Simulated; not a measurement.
**ZnInGaO4: response to strain**

The parent structure is an ordered model of ZnInGaO$_{4}$ (space group R3m, No. 160), with Ga and Zn in separate layers; in the real crystal they are mixed on one site.

```xyz
7
Lattice="1.6553 0.9557 8.5874 -1.6553 0.9557 8.5874 0.0000 -1.9114 8.5874" Properties=species:S:1:pos:R:3 pbc="T T T"
In     0.0000     0.0000    25.6830
Ga     0.0000     0.0000     5.4847
Zn     0.0000     0.0000    20.1268
O      0.0000     0.0000     3.5168
O      0.0000     0.0000    22.6442
O      0.0000     0.0000     7.4357
O      0.0000     0.0000    18.1571
```

Cartesian axes are those of the cell as printed.

Strains are applied to the cell and any free atomic positions relax; under biaxial strain the out-of-plane vector relaxes too.

Method: plane-wave PAW DFT at the r2SCAN level (unnamed code 500 eV), without spin-orbit coupling.

Notes on the quantities. pressure: mean of the normal stresses, compression positive; energy relative to the base: free energy F.

| case | volume per atom | pressure | energy relative to the base | width of the top valence band | band gap |
|---|---|---|---|---|---|
| base | 11.64 Å³ | 0.00 GPa | 0 meV/atom | 0.55 eV | 1.77 eV |
| biaxial strain +0.38 %, plane normal [001], relaxed out of plane | [?] | -0.72 GPa | +0.3 meV/atom | 0.53 eV | 1.76 eV |
| biaxial strain +1.00 %, plane normal [001], relaxed out of plane | 11.76 Å³ | -1.83 GPa | +2.0 meV/atom | [?] | 1.76 eV |
| isotropic strain +0.84 % | 11.94 Å³ | -4.28 GPa | +4.1 meV/atom | 0.51 eV | 1.67 eV |

Question: Some entries are withheld; estimate them.

Answer: 
- biaxial strain +0.38 %, plane normal [001], relaxed out of plane, volume per atom: 11.69 Å³
- biaxial strain +1.00 %, plane normal [001], relaxed out of plane, width of the top valence band: 0.50 eV

Semilocal Kohn–Sham gaps tend to fall short of experiment. No phonon test of stability was made.
